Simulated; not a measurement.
## Worked sum: formation energy of BN (P6₃/mmc) from the elements

Consider the formation energy of BN (P6₃/mmc) from the elements. Reaction: B (R-3m) + 1/2 N2 (gas) → BN (P6₃/mmc). The sign is products less reactants. The value is per atom of the solid.

BN (P6₃/mmc), 4 atoms in the cell. Conventional cell: a = b = 2.5057 Å, c = 6.6164 Å, α = β = 90.00°, γ = 120.00°.

Method: PAW, neutral cells at 0 K with nuclei at rest, on structures from PBE+D3(BJ). The program runs with its PAW set soft_1. Other levels take these structures. The lattices are those relaxed with PBE+D3(BJ), so at other levels the solids can be strained, which adds to the spread. A dispersion term (D3(BJ), or D4 for r2SCAN) was computed beside these levels and is taken off wherever the name lacks it. Space groups of crystals are read within 0.01 Å.

Total energies of the cells in eV, at zero smearing width. They compare only within one column; the weights balance every element.

```json
[
 {"cell": "BN (P6₃/mmc)", "atoms": "4", "weight": "+6", "r2SCAN": "-1088.25509", "LDA": "-1052.69042"},
 {"cell": "B (R-3m)", "atoms": "12", "weight": "−1", "r2SCAN": "-1878.62352", "LDA": "-1797.28212"},
 {"cell": "N2 (gas)", "atoms": "2", "weight": "−6", "r2SCAN": "-769.62317", "LDA": "-747.15631"}
]
```

r2SCAN: 6 × (-1088.25509) − (-1878.62352) − 6 × (-769.62317) = -33.168 eV; dividing by 24 atoms gives -1.38 eV/atom.

LDA: 6 × (-1052.69042) − (-1797.28212) − 6 × (-747.15631) = -35.923 eV; dividing by 24 atoms gives -1.50 eV/atom.

What follows from the r2SCAN value: A formula unit of BN has 2 atoms, so it forms with -1.3820 × 2 = -2.764 eV, or -266.7 kJ/mol at 96.485 kJ/mol per eV.
